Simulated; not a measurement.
**How the cohesive energy of Si₃Ru₂ (Pbcn, No. 60) moves with the method**

No measured value is used here.

Put these levels in order of the cohesive energy that they give for Si₃Ru₂ (Pbcn, No. 60), smallest first: LDA, PBE-D3(BJ), r²SCAN+rVV10.

r²SCAN+rVV10 (6.20 eV/atom), PBE-D3(BJ) (6.57 eV/atom), LDA (7.38 eV/atom)

Free atoms are spin-polarised, in the lowest state found; at levels without +SOC their spin–orbit coupling is left out.  LDA, r²SCAN+rVV10, PBE-D3(BJ): the relaxation could not lower the start's symmetry, so the cell can be a saddle point above a distorted one. Each level is taken at its own relaxed cell. Cutoffs differ between the levels. The program's density-functional and Hartree–Fock values are scalar-relativistic unless marked +SOC, with PAW data made under PBE.
